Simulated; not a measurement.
The reference is CuAu (space group P4/mmm, No. 123; a = 2.813 Å, c = 3.593 Å; relaxed with 0.1 eV smearing). Axes: x, y, z lie along a, b, c of the conventional cell.

Method: PBEsol, PAW, 420 eV (scalar-relativistic without spin-orbit coupling).

Strains are applied to the cell and any free atomic positions relax.

One change was made to it. Results:

The energy increases by 5.3 meV/atom; the shortest interatomic distance increases by 0.019 Å to 2.699 Å.

Q: Which of these changes matches the shifts?
A. uniaxial strain ε_xx = +1.50 %
B. uniaxial strain ε_xx = +2.00 %
C. uniaxial strain ε_xx = −0.50 %
D. uniaxial strain ε_xx = +2.50 %

A: D, uniaxial strain ε_xx = +2.50 %. For comparison, the energy relative to the base in the other runs: uniaxial strain ε_xx = +2.00 % gives +3.4 meV/atom; uniaxial strain ε_xx = +1.50 % gives +2.0 meV/atom; uniaxial strain ε_xx = −0.50 % gives +0.2 meV/atom.

Whether these cells are dynamically stable was not tested. The final runs are not spin-polarised.
